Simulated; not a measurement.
Band offset of AlN/GaN (110) on AlN by the potential line-up, from a (110) superlattice of 7 layers of AlN and 7 of GaN (both in the zinc blende type), in-plane lattice that of AlN; the cell holds Al7N14Ga7 (AlN and GaN held in this type, which need not be the stable form). Offsets are the edge of GaN less that of AlN.

Levels used, each named beside its values: PBE (plane waves to 420 eV, PAW); r2SCAN (plane waves to 500 eV, PAW); HSE06 (plane waves to 420 eV, PAW); HSE06 with spin-orbit coupling (plane waves to 420 eV, PAW). Geometries and values that name no level are of the first. Values not marked SOC have no spin–orbit coupling; PBE gaps are too small against experiment. Its k-point mesh 8×6×1, Fermi–Dirac width 0.01 eV. HSE06 ran on meshes of its own (5×4×1, 6×5×6, 5×4×5); its edges and gaps are taken over the mesh and over extra points off it, mostly where PBE has its edges.

```tsv
quantity (eV)	AlN	GaN
valence edge over the bulk's mean potential (HSE06)	2.501	3.851
conduction edge over the same (HSE06)	7.031	6.746
```

In the superlattice the mean electrostatic potential energy in GaN lies -0.305 eV against that in AlN (PBE).

Question: Work out the offsets and the type of alignment.

Answer: Valence: 3.851 − (2.501) + (-0.305) = +1.05 eV. Conduction: 6.746 − (7.031) + (-0.305) = -0.59 eV. The junction is type I (straddling).
